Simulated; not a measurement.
Consider PbS in the rock salt structure (space group Fm-3m, No. 225; a = 6.0089 Å).

Method: Kohn–Sham DFT with the PBE functional, run with PAW and 420 eV plane waves, no spin-orbit coupling.

Base values:

| Item | Value |
|---|---|
| Shortest interatomic distance | 3.004 Å |
| Valley order | L along ⟨111⟩ 0.49 eV; a point along ⟨110⟩, about 0.6 Å⁻¹ from Γ 1.36 eV |

Now apply this change: cell and atoms relaxed at a pressure of 4.5 GPa.

**Question.** What does the calculation give for the hole mass, shortest interatomic distance and valley order after the change?

**Answer.** The hole mass is 0.085 mₑ along k, 0.11 mₑ across (at L); the shortest interatomic distance shrinks by 0.072 Å to 2.932 Å; the valley order (the lowest conduction-band minima on the path, energy above the VBM, named in the base's zone) goes from L along ⟨111⟩ 0.49 eV; a point along ⟨110⟩, about 0.6 Å⁻¹ from Γ 1.36 eV to L along ⟨111⟩ 0.22 eV; a point along ⟨110⟩, about 0.7 Å⁻¹ from Γ 1.17 eV.

With Pb present, leaving out spin-orbit coupling can change the band edges. The levels and masses belong to the bands next to the band gap. Load acts through the strain it causes; cell and atoms are relaxed under it. Masses are band curvatures over ±0.01 Å⁻¹ around the edge. Along k means along the line from Γ to the band edge. The rock salt structure was kept under pressure, though real PbS turns orthorhombic before this pressure is reached; stability against distortions was not tested.
